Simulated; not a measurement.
HgTe: shear stress against shear

HgTe (zinc blende, F-43m, 36.771 Å³/atom and stress up to 0.01 GPa in the relaxed cell, cube axes along x, y and z) under an engineering shear γ in the xy plane. PBE in a plane-wave DFT program (PAW, default set), 420 eV, 12×12×12 Γ-centred mesh, Fermi-Dirac smearing 0.05 eV; ions are relaxed, or left where forces stay under 0.02 eV/Å, within the symmetry of each cell. Against the start cell, which lies near the measured one, the relaxed cell differs by 9.1 % in volume; the values below rest on it. Stress is positive for a compressed cell.

Here s stands for strain and y for shear stress.

| strain (%) | shear stress (GPa) |
|---|---|
| 0.00 | 0.00 |
| 0.58 | -0.12 |
| 1.14 | -0.23 |
| 1.72 | -0.33 |
| 4.00 | ? |

Problem. Fit y against s with a straight line, and predict the withheld value at s = 4.00.

Solution. Means: s 0.86000, y -0.170. About the means, the sum of products is -0.31460 and the sum of squares of s is 1.6360; the slope is their ratio. Least squares gives y = -0.005 - 0.1923·s. Residuals (row less fit): 0.005, -0.003, -0.006, 0.006; standard error 0.007 (degrees of freedom: 2). The slope gives the elastic constant C44 = 19.2 ± 0.6 GPa (± standard error of the fit; much of the scatter is numerical, since the ions at 0.58 and 1.14 % stopped somewhat short of full relaxation, which makes those two stresses slightly too large in size). At the withheld row, y = -0.005 - 0.1923 × 4.00 = -0.774 GPa. The calculation gives -0.77 GPa, which the fit meets to the printed digits. The row lies outside the fitted rows, so this is an extrapolation. From the scatter of the fitted rows alone, a prediction at this place has a standard error of 0.019 GPa, so the miss is 0.2 times that.

This level leaves no gap over 0.05 eV at strain 0.00, 0.58, 1.14, 1.72, 4.00 %. Spin-orbit coupling is left out, which can shift these values for the heavy elements here. Rows are the converged runs of the series near zero and its far end, less any whose ions stayed unrelaxed beside relaxed ones; series whose fitted rows scatter by over a few per cent of the range, as at a crossing or softening among them, aren't shown in this form. Most that stay on the fit to the last digits aren't either.
